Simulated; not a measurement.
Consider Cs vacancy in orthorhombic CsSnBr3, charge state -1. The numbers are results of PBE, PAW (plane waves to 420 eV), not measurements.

Cell of 80 host sites held at the relaxed PBE lattice; one k-point at (0.250, 0.250, 0.250); Fermi-Dirac width 0.01 eV, spin-restricted; finite-size errors left in. Static, classical nuclei. Spin-orbit coupling is left out. The charge state is imposed; whether it is stable for some Fermi level was not computed. Forms of the defect that were not tried may lie lower.

Barriers: single points on a 2×2×2 k-point mesh shifted by half a step at the bands' geometries.

The step: one Cs atom jumps into the vacancy from a nearby Cs site. Atoms about the jump, Cartesian Å from the middle of the jump, before and after:

```
atom     x0    y0    z0    x1    y1     z1
----  -----  ----  ----  ----  ----  -----
Cs1   -2.01  0.00  1.87  2.01  0.00  -1.87
```

Question: Predict the transition state.

Answer: 
```csv
atom,x,y,z
Cs1,0.10,-0.07,0.06
```
It lies 0.58 eV above the start and 0.58 eV above the end. The saddle point's order was not checked.
